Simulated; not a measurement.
Fermi-surface data of Fe under load (space group P6_3/mmc)

Input:

```yaml
crystal:
  lattice:
    - [2.43007, 0.00000, 0.00000]
    - [-1.21504, 2.10451, 0.00000]
    - [0.00000, 0.00000, 3.82579]
  atoms:
    - { symbol: Fe, position: [0.33333, 0.66667, 0.25000] }
    - { symbol: Fe, position: [0.66667, 0.33333, 0.75000] }
```

Computed with PBEsol, rigid bands (plane waves, PAW, scalar-relativistic). Condition of this run: uniaxial stress zz = 3 GPa (compression positive) (the target of the relaxation). How the cell was made: cell and atoms relaxed with PBEsol, then loaded as said.

```yaml
density of states at the Fermi level: 2.32 states/(eV·cell), both spins
bare Sommerfeld coefficient: 2.7 mJ/(mol of atoms·K²)
drude_plasma_energy: 6.7 (x), 6.7 (y), 7.7 (z) eV
root-mean-square Fermi velocity: 4.0e5 m/s
resistivity times τ: 11.0 (x), 11.0 (y), 8.2 (z) ×10⁻²² Ω·m·s
```

A metal at this level (no band gap); rigid bands, thermally averaged at 300 K, both spins. Spin-orbit coupling is left out. τ is one relaxation time for all states.

Treated as nonmagnetic (a ferromagnetic start lost its moment, other orders weren't tried): Fe under load (space group P6_3/mmc).
